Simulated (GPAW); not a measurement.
## A self-consistent single point of CrCuO2 (R-3m, 4 atoms in the cell) with GPAW

Level of theory: PBE, GPAW PAW datasets PBE (gpaw-data 1.0.1) (plane waves; GPAW).

Input as run:

```python
from ase import Atoms
from ase.units import GPa
from gpaw import GPAW, PW

atoms = Atoms(['Cu', 'Cr', 'O', 'O'],
              cell=[[1.503631, 0.868122, 5.669706],
                    [-1.503631, 0.868122, 5.669706],
                    [0.000000, -1.736244, 5.669706]],
              scaled_positions=[[0.000000, 0.000000, 0.000000],
                                [0.500000, 0.500000, 0.500000],
                                [0.106600, 0.106600, 0.106600],
                                [0.893400, 0.893400, 0.893400]],
              pbc=True)

atoms.set_initial_magnetic_moments([0.0, 3.0, 0.0, 0.0])

calc = GPAW(spinpol=True,
            mode=PW(900),
            xc='PBE',
            kpts=(7, 7, 7),
            occupations={'name': 'methfessel-paxton', 'width': 0.2, 'order': 0},
            nbands=-10,
            convergence={'forces': 0.001},
            symmetry={'symmorphic': False, 'tolerance': 0.0005},
            maxiter=150)

atoms.calc = calc

energy = atoms.get_potential_energy()
print('Energy (eV):', round(energy, 6))
forces = atoms.get_forces()
print('Forces (eV/Ang):')
print(forces.round(5))
stress = atoms.get_stress()
print('Stress (GPa, Voigt):', (stress / GPa).round(4))
```

The program printed (abridged):

```
Input parameters:
  convergence: {forces: 0.001}
  kpts: [7 7 7]
  maxiter: 150
  mode: {ecut: 900.0000000000001,
         name: pw}
  nbands: -10
  occupations: {name: methfessel-paxton,
                order: 0,
                width: 0.2}
  spinpol: True
  symmetry: {symmorphic: False,
             tolerance: 0.0005}
  xc: PBE

species:
  Cu:
    name: Copper
    Z: 29.0
    valence: 11
    core: 18
    charge: 0.0
    file: Cu.PBE.gz

    # Using partial waves for Cu as LCAO basis

  Cr:
    name: Chromium
    Z: 24.0
    valence: 6
    core: 18
    charge: 0.0
    file: Cr.PBE.gz

    # Using partial waves for Cr as LCAO basis

  O:
    name: Oxygen
    Z: 8.0
    valence: 6
    core: 2
    charge: 0.0
    file: O.PBE.gz

    # Using partial waves for O as LCAO basis

Reference energy: -77685.533893  # eV

Spin-polarized calculation.
Initial magnetic moment: 3.000000

Convergence criteria:
 Maximum [total energy] change in last 3 cyles: 0.0005 eV / valence electron
 Maximum integral of absolute [dens]ity change: 0.0001 electrons / valence electron
 Maximum integral of absolute [eigenst]ate change: 4e-08 eV^2 / valence electron
 Maximum change in the atomic [forces] across last 2 cycles: 0.001 eV/Ang OR
Maximum error relative to the maximum force is below inf
 Maximum number of scf [iter]ations: 150

Symmetries present (total): 12
Symmetries with fractional translations: 0
343 k-points: 7 x 7 x 7 Monkhorst-Pack grid
44 k-points in the irreducible part of the Brillouin zone
       k-points in crystal coordinates                weights
   0:     0.00000000    0.00000000    0.00000000          1/343
   1:     0.14285714    0.00000000   -0.14285714          6/343
   2:     0.14285714    0.00000000    0.00000000          6/343
   [... 7 lines left out ...]
          ...
  43:     0.42857143    0.42857143    0.42857143          2/343

Wave functions: Plane wave expansion
  Cutoff energy: 900.000 eV
  Number of coefficients (min, max): 2705, 2752
  Pulay-stress correction: 0.000000 eV/Ang^3 (de/decut=0.000000)

Occupation numbers: Methfessel-Paxton:
  width: 0.2000  # eV
  order: 0

Eigensolver

Densities:
  Coarse grid: 42*42*42 grid
  Fine grid: 84*84*84 grid
  Total Charge: 0.000000

Density mixing:
  Method: difference
  Backend: pulay
  Linear mixing parameter: 0.05
  old densities: 5
  Damping of long wavelength oscillations: 50

Hamiltonian:
  XC and Coulomb potentials evaluated on a 84*84*84 grid
  External potential:
    NoExternalPotential

XC parameters: PBE with 2 nearest neighbor stencil

Number of atoms: 4
Number of atomic orbitals: 26
Number of bands in calculation: 26
Number of valence electrons: 29
Bands to converge: occupied

Density initialized from atomic densities
  26 bands from LCAO basis set

Atomic positions and initial magnetic moments

Positions:
   0 Cu     0.000000    0.000000    0.000000    ( 0.0000,  0.0000,  0.0000)
   1 Cr     0.000000    0.000000    8.504559    ( 0.0000,  0.0000,  3.0000)
   2 O      0.000000   -0.000000    1.813172    ( 0.0000,  0.0000,  0.0000)
   3 O     -0.000000    0.000000   15.195946    ( 0.0000,  0.0000,  0.0000)

Unit cell:
           periodic     x           y           z      points  spacing
  1. axis:    yes    1.503631    0.868122    5.669706    42     0.0613
  2. axis:    yes   -1.503631    0.868122    5.669706    42     0.0613
  3. axis:    yes    0.000000   -1.736244    5.669706    42     0.0613

  Lengths:   5.929596   5.929596   5.929596
  Angles:   29.379007  29.379007  29.379001

Effective grid spacing dv^(1/3) = 0.0843

     iter     time        total  log10-change:         magmom
                         energy   eigst   dens  force
iter:   1 --:--:--   -39.730203                          +2.9833
iter:   2 --:--:--   -33.205103   -0.38  -0.86           +1.7676
iter:   3 --:--:--   -30.114036   -1.85  -0.98           +1.4757
iter:   4 --:--:--   -28.856884   -1.42  -1.16           +1.6909
iter:   5 --:--:--   -28.575836   -1.84  -1.32           +1.4714
iter:   6 --:--:--   -28.892559   -1.86  -1.52           +1.8007
iter:   7 --:--:--   -29.273111   -2.42  -1.50           +2.2553
iter:   8 --:--:--   -29.284722   -2.09  -1.59           +2.9822
iter:   9 --:--:--   -29.122489   -2.09  -1.91           +2.9909
iter:  10 --:--:--   -29.127236   -3.09  -2.11           +2.9989
iter:  11 --:--:--   -29.105148   -3.07  -2.12           +3.0002
iter:  12 --:--:--   -29.099406   -3.15  -2.30           +2.9998
iter:  13 --:--:--   -29.099596c  -4.20  -2.55           +3.0002
iter:  14 --:--:--   -29.101713c  -4.50  -2.58           +3.0001
iter:  15 --:--:--   -29.101563c  -5.42  -2.63           +3.0000
iter:  16 --:--:--   -29.096958c  -3.68  -2.69           +3.0000
iter:  17 --:--:--   -29.096832c  -4.80  -3.14           +3.0000
iter:  18 --:--:--   -29.096685c  -4.84  -3.22           +3.0000
iter:  19 --:--:--   -29.096699c  -5.57  -3.45           +3.0000
iter:  20 --:--:--   -29.096676c  -6.00  -3.49           +3.0000
iter:  21 --:--:--   -29.096678c  -6.74  -3.67           +3.0000
iter:  22 --:--:--   -29.096675c  -6.30  -3.73           +3.0000
iter:  23 --:--:--   -29.096675c  -6.90  -4.19c          +3.0000
iter:  24 --:--:--   -29.096674c  -7.45c -4.39c          +3.0000
iter:  25 --:--:--   -29.096674c  -7.95c -4.47c -2.83    +3.0000
iter:  26 --:--:--   -29.096673c  -7.83c -4.50c -2.40    +3.0000
iter:  27 --:--:--   -29.096673c  -8.43c -4.56c -2.55    +3.0000
iter:  28 --:--:--   -29.096673c  -8.96c -4.60c -3.42c   +3.0000

Converged after 28 iterations.

Dipole moment: (-0.000000, -0.000000, 0.000000) |e|*Ang

Total magnetic moment: (0.000000, 0.000000, 3.000000)
Local magnetic moments:
   0 Cu ( 0.000000,  0.000000,  0.017005)
   1 Cr ( 0.000000,  0.000000,  2.753304)
   2 O  ( 0.000000,  0.000000, -0.005589)
   3 O  ( 0.000000,  0.000000, -0.005589)

Energy contributions relative to reference atoms: (reference = -77685.533893)

Kinetic:         -0.289057
Potential:       -8.563086
External:        +0.000000
XC:             -21.018794
Entropy (-ST):   -0.000002
Local:           +0.774265
SIC:             +0.000000
--------------------------
Free energy:    -29.096674
Extrapolated:   -29.096673

Spin contamination: 0.046911 electrons
Showing only first 2 kpts
                      Up                     Down
 Kpt  Band  Eigenvalues  Occupancy  Eigenvalues  Occupancy
  0    12      4.64733    1.00000      4.84909    1.00000
  0    13      5.28393    1.00000      8.11239    0.00000
  0    14      5.28907    1.00000      8.34658    0.00000
  0    15      5.63929    1.00000      8.35163    0.00000

  1    12      4.78963    1.00000      4.94794    1.00000
  1    13      5.62064    1.00000      8.50508    0.00000
  1    14      5.92741    1.00000      8.57583    0.00000
  1    15      5.93210    1.00000      8.90632    0.00000

Fermi level: 7.02666

Gap: 1.112 eV
Transition (v -> c):
  (s=0, k=27, n=15, [0.43, 0.14, -0.29]) -> (s=0, k=41, n=16, [0.43, 0.43, 0.14])
Direct/indirect transitions are different
Direct gap: 1.319 eV
Transition at: (s=0, k=41, n=15, [0.43, 0.43, 0.14])
Energy (eV): -29.096673

Forces in eV/Ang:
  0 Cu    0.00000    0.00000   -0.00000
  1 Cr    0.00000   -0.00000    0.00000
  2 O     0.00000   -0.00000    0.93238
  3 O     0.00000    0.00000   -0.93238

Stress tensor:
    -0.009301    -0.000000    -0.000000
     0.000000    -0.009301     0.000000
    -0.000000     0.000000    -0.064822
Stress (GPa, Voigt): [ -1.4902  -1.4902 -10.3857   0.      -0.      -0.    ]
```

The run converged in 28 iterations. GPAW prints stress with tension positive.

The starting cell was generated: these elements placed on a structure prototype, without a prior relaxation; it need not be a known phase or ordering of this composition. Its lattice was rescaled by a random factor within 2.5 % of one. With one magnetic atom in the cell only a parallel order is possible. The log's gap is the PBE gap for this parallel order, read from the k-points of this mesh.

Cost on one core of a shared machine: roughly 10 min.
